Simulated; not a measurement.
# GeS2 (model structure, started from the 3R-MoS2 type, R3m, No. 160, 3 atoms in the cell): properties by level of theory

```
level (code)         lattice constant a (Å)  lattice parameter c (Å)  enthalpy of formation (eV/atom)
-------------------  ----------------------  -----------------------  -------------------------------
PBE                     (withheld)                   16.494                       (withheld)
PBEsol                  (withheld)                   15.679                            0.043
PBE-D3(BJ)                   3.427               (withheld)                            0.037
```

**Question.** Complete the blanks.

**Answer.** 
- PBE, lattice constant a (Å): 3.458
- PBE, enthalpy of formation (eV/atom): 0.151
- PBEsol, lattice constant a (Å): 3.423
- PBE-D3(BJ), lattice parameter c (Å): 15.837

The program's density-functional and Hartree–Fock values are scalar-relativistic unless marked +SOC, with PAW data made under PBE.

A model structure was made by putting elements into a prototype or built by hand; it is no filed structure, need not be a known phase, and can be a saddle point held by its symmetry.
